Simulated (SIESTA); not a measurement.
Worked example: self-consistent single point of Li2ZrO3 (C2/c, 12 atoms in the cell) in SIESTA

Level of theory: GGA PBEsol, numerical atomic orbitals TZP, PseudoDojo PBEsol standard norm-conserving potentials (rewritten from UPF to PSML) (SIESTA).

Input as run:

```
# files in the folder: Li.psml Zr.psml O.psml (PseudoDojo PBEsol standard)
SystemName  Li2ZrO3
SystemLabel siesta

NumberOfAtoms                12
NumberOfSpecies              3
%block ChemicalSpeciesLabel
  1 3 Li
  2 40 Zr
  3 8 O
%endblock ChemicalSpeciesLabel
LatticeConstant              1.0 Ang
%block LatticeVectors
     2.674640000   -4.514355000    0.000000000
     2.674640000    4.514355000    0.000000000
    -1.998117000    0.000000000    5.000532000
%endblock LatticeVectors
AtomicCoordinatesFormat      Ang
%block AtomicCoordinatesAndAtomicSpecies
     2.175110750   -2.169237865    1.250133000  1
     1.176052250    2.169237865    3.750399000  1
     2.175110750    0.684737366    1.250133000  1
     1.176052250   -0.684737366    3.750399000  1
     2.175110750    3.690033777    1.250133000  2
     1.176052250   -3.690033777    3.750399000  2
     1.337320000    2.257177500    0.000000000  3
     0.338261500   -2.257177500    2.500266000  3
     2.132946020    0.685098515    4.941825754  3
     1.218216980   -0.685098515    0.058706246  3
     0.219158480    0.685098515    2.558972246  3
     3.132004520   -0.685098515    2.441559754  3
%endblock AtomicCoordinatesAndAtomicSpecies

XC.functional                GGA
XC.authors                   PBEsol
PAO.BasisSize                TZP
PAO.EnergyShift              0.005 Ry
PAO.Polarization.NonPerturbative true
MeshCutoff                   350 Ry
%block kgrid.MonkhorstPack
    5   0   0  0.0
    0   5   0  0.0
    0   0   4  0.0
%endblock kgrid.MonkhorstPack
OccupationFunction           FD
ElectronicTemperature        10 K

MaxSCFIterations             150
SCF.Mixer.Method             Broyden
SCF.Mixer.Weight             0.25
SCF.Mixer.History            8
SCF.DM.Tolerance             1.0E-04
Diag.ParallelOverK           true
WriteForces                  true
```

Log, with long lists cut:

```
reinit: Reading from file input.fdf

reinit: System Name: Li2ZrO3
reinit: System Label: siesta

coor:   Atomic-coordinates input format  =     Cartesian coordinates
coor:                                          (in Angstroms)

siesta: Atomic coordinates (Bohr) and species
siesta:      4.11036  -4.09927   2.36241  1        1
siesta:      2.22242   4.09927   7.08723  1        2
siesta:      4.11036   1.29397   2.36241  1        3
siesta:      2.22242  -1.29397   7.08723  1        4
siesta:      4.11036   6.97315   2.36241  2        5
siesta:      2.22242  -6.97315   7.08723  2        6
siesta:      2.52717   4.26545   0.00000  3        7
siesta:      0.63922  -4.26545   4.72482  3        8
siesta:      4.03068   1.29465   9.33870  3        9
siesta:      2.30210  -1.29465   0.11094  3       10
siesta:      0.41415   1.29465   4.83576  3       11
siesta:      5.91863  -1.29465   4.61388  3       12

siesta: System type = bulk

initatomlists: Number of atoms, orbitals, and projectors:     12   180   146

siesta: ******************** Simulation parameters ****************************
redata: Spin configuration                          = none
redata: Time-Reversal Symmetry                      = T
redata: Number of Atomic Species                    =        3
redata: Mesh Cutoff                                 =   350.0000 Ry
redata: Net charge of the system                    =     0.0000 |e|
redata: Min. number of SCF Iter                     =        0
redata: Max. number of SCF Iter                     =      150
redata: SCF convergence failure will abort job
redata: SCF mix quantity                            = Hamiltonian
redata: Mix DM or H after convergence               =   F
redata: Recompute H after scf cycle                 =   F
redata: Mix DM in first SCF step                    =   T
redata: No kicks to SCF
redata: DM Mixing Weight for Kicks                  =     0.5000
   [... lines left out ...]
diag: Parallel distribution                         =     1 x     1
diag: Used triangular part                          = Lower
diag: Absolute tolerance                            =  0.100E-15
diag: Orthogonalization factor                      =  0.100E-05
diag: Memory factor                                 =  1.0000

superc: Internal auxiliary supercell:     7 x     7 x     5  =     245
superc: Number of atoms, orbitals, and projectors:   2940  44100  35770

                        Single-point calculation

superc: Internal auxiliary supercell:     7 x     7 x     5  =     245
superc: Number of atoms, orbitals, and projectors:   2940  44100  35770

outcell: Unit cell vectors (Ang):
        2.674640   -4.514355    0.000000
        2.674640    4.514355    0.000000
       -1.998117    0.000000    5.000532

outcell: Cell vector modules (Ang)   :    5.247199    5.247199    5.384960
outcell: Cell angles (23,13,12) (deg):    100.9024    100.9024    118.7087
outcell: Cell volume (Ang**3)        :    120.7556
new_DM -- step:     1
Initializing Density Matrix...

Attempting to read DM from file... Failed...
DM filled with atomic data:

InitMesh: MESH = 54 x 54 x 64 = 186624
InitMesh: Mesh cutoff (required, used) =   350.000   395.456 Ry

stepf: Fermi-Dirac step function
        iscf     Eharris(eV)        E_KS(eV)     FreeEng(eV)     dDmax    Ef(eV) dHmax(eV)
   scf:    1    -6159.152790    -6225.959628    -6225.959628  1.628584 -5.698925  9.351847
   scf:    2    -6248.761706    -6240.379759    -6240.379759  0.357449 -7.982316  3.230877
   scf:    3    -6241.556349    -6241.405363    -6241.405363  0.140826 -9.021488  0.390190
   scf:    4    -6241.427692    -6241.432890    -6241.432890  0.030934 -9.080163  0.365836
   scf:    5    -6241.419595    -6241.437294    -6241.437294  0.025333 -9.318527  0.257852
   scf:    6    -6241.446817    -6241.442651    -6241.442651  0.009420 -9.273582  0.139147
   scf:    7    -6241.441270    -6241.443806    -6241.443806  0.014228 -9.185887  0.085588
   scf:    8    -6241.445013    -6241.444579    -6241.444579  0.002884 -9.209199  0.018891
   scf:    9    -6241.444594    -6241.444615    -6241.444615  0.001321 -9.218837  0.008178
   scf:   10    -6241.444624    -6241.444622    -6241.444622  0.000479 -9.215668  0.001137
   scf:   11    -6241.444622    -6241.444622    -6241.444622  0.000020 -9.215633  0.000766
SCF Convergence by DM+H criterion
max |DM_out - DM_in|         :     0.0000201814
max |H_out - H_in|      (eV) :     0.0007657738
SCF cycle converged after 11 iterations

Using DM_out to compute the final energy and forces

siesta: E_KS(eV) =            -6241.4446

siesta: E_KS - E_eggbox =     -6241.4446

siesta: Atomic forces (eV/Ang):
     1    0.000000   -0.068563   -0.000000
     2   -0.000000    0.068563    0.000000
     3    0.000000    0.005685   -0.000000
     4   -0.000000   -0.005685    0.000000
     5    0.000000    0.061913   -0.000000
     6   -0.000000   -0.061913    0.000000
     7   -0.000000   -0.000000   -0.000000
     8    0.000000   -0.000000    0.000000
     9   -0.140876    0.062241    0.023692
    10    0.140876   -0.062241   -0.023692
    11    0.140876    0.062241   -0.023692
    12   -0.140876   -0.062241    0.023692
   Tot   -0.000000    0.000000   -0.000000
   Max    0.140876
   Res    0.056337    sqrt( Sum f_i^2 / 3N )
   Max    0.140876    constrained

Stress tensor Voigt[x,y,z,yz,xz,xy] (kbar):       -6.75       -3.33       -1.63        0.00        0.54        0.00
(Free)E + p*V (eV/cell)    -6241.1503
Target enthalpy (eV/cell)    -6241.4446

siesta: Program's energy decomposition (eV):
siesta: Ebs     =     -1833.767923
siesta: Eions   =      8891.812900
siesta: Ena     =      1499.439088
siesta: Ekin    =      3160.446324
siesta: Enl     =      -627.083660
siesta: Eso     =         0.000000
siesta: Edftu   =         0.000000
siesta: DEna    =        14.942897
siesta: DUscf   =         4.000845
siesta: DUext   =         0.000000
siesta: Ex      =     -1298.666375
siesta: Ec      =      -102.710842
siesta: Exc     =     -1401.377217
siesta: Eharris =     -6241.444622
siesta: Etot    =     -6241.444622
siesta: FreeEng =     -6241.444622

siesta: Atomic forces (eV/Ang):
siesta:      1    0.000000   -0.068563   -0.000000
siesta:      2   -0.000000    0.068563    0.000000
siesta:      3    0.000000    0.005685   -0.000000
siesta:      4   -0.000000   -0.005685    0.000000
siesta:      5    0.000000    0.061913   -0.000000
siesta:      6   -0.000000   -0.061913    0.000000
siesta:      7   -0.000000   -0.000000   -0.000000
siesta:      8    0.000000   -0.000000    0.000000
siesta:      9   -0.140876    0.062241    0.023692
siesta:     10    0.140876   -0.062241   -0.023692
siesta:     11    0.140876    0.062241   -0.023692
siesta:     12   -0.140876   -0.062241    0.023692
siesta: ----------------------------------------
siesta:    Tot   -0.000000    0.000000   -0.000000

siesta: Stress tensor (static) (eV/Ang**3):
siesta:    -0.004214    0.000000    0.000339
siesta:     0.000000   -0.002078    0.000000
siesta:     0.000339    0.000000   -0.001019

siesta: Cell volume =        120.755592 Ang**3

siesta: Pressure (static):
siesta:                Solid            Molecule  Units
siesta:           0.00002654          0.00001132  Ry/Bohr**3
siesta:           0.00243708          0.00103915  eV/Ang**3
siesta:           3.90463043          1.66490570  kBar
```

The run converged in 11 iterations.

The starting cell comes from a database of computed structures (which also holds hypothetical and non-ambient phases and stackings), without a prior relaxation at this level. Values carry the incompleteness of an atom-centred basis.

Cost on one core of a shared machine: roughly 3 min.
